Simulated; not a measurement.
Functionals compared on N on the 1x1 (101) (indexed on the two-atom tetragonal cell) surface of TiAl (cut with top plane Al + Ti), one in a 2x1 cell, started at the site 'hollow Al-Ti-Ti over Al at depth 4.7 Å', in the program (plane waves, PAW). The structure was relaxed with PBE; the other rows are single points on it, each with its references at the same level. Cutoff 420 eV (500 eV for r2SCAN).

Set-up: 17 atoms, 7.1 Å thick at the start under the adsorbate (thin: gaps and levels are the slab's own); mesh 5x6x1; 0.1 eV smearing; dipole correction on; 8 atoms held, the rest relaxed; symmetry of the start imposed; no spin, no spin-orbit, no U, no dispersion correction. At the end it is bonded to Al + 2 Ti. In PBE it is, or lies within 0.03 eV of, the lowest of the starts that converged. These notes are the PBE run's. Adsorption energies are against ½ N2(g). A negative adsorption energy means that the adsorbate is more stable on the surface than in its reference.

| functional | adsorption energy (eV) | work function of the top face (eV) | change of the work function (eV) | rough cost of the single point |
|---|---|---|---|---|
| PBE | -1.96 | 4.98 | 0.68 | – |
| RPBE | -1.72 | 4.87 | 0.67 | very roughly 40 core-seconds |
| r2SCAN | (withheld) | (withheld) | (withheld) | very roughly 90 core-seconds |

### Question
Some entries are withheld; supply them.

### Answer

- r2SCAN, adsorption energy (eV): -2.26
- r2SCAN, work function of the top face (eV): 5.09
- r2SCAN, change of the work function (eV): 0.71

The program is a quantum-chemistry and plane-wave code.
